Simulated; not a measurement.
Base system: SrTiO₃ in the cubic perovskite structure (space group Pm-3m, No. 221; a = 3.936 Å). Axes: x, y, z lie along the cube axes.

All numbers come from PBE, scalar-relativistic without spin-orbit coupling.

A first run, uniaxial strain ε_zz = +1.08 %, gives secant values C11 ≈ 300 GPa and C12 ≈ 96 GPa from its stress. A second run applies biaxial strain +2.56 %, plane normal [001], relaxed out of plane.

### Question
What does linear elasticity predict for −ε⊥/ε∥ in the second run, and what does the run give?

### Answer
Linear elasticity: 2 C12/C11 = 0.64. The run gives 0.58; any difference comes from nonlinear terms at these strains and numerical noise.

Whether these cells are dynamically stable was not tested. The final runs are not spin-polarised. Many cubic perovskites are stable only at high temperature; tilts and polar distortions were not tested.
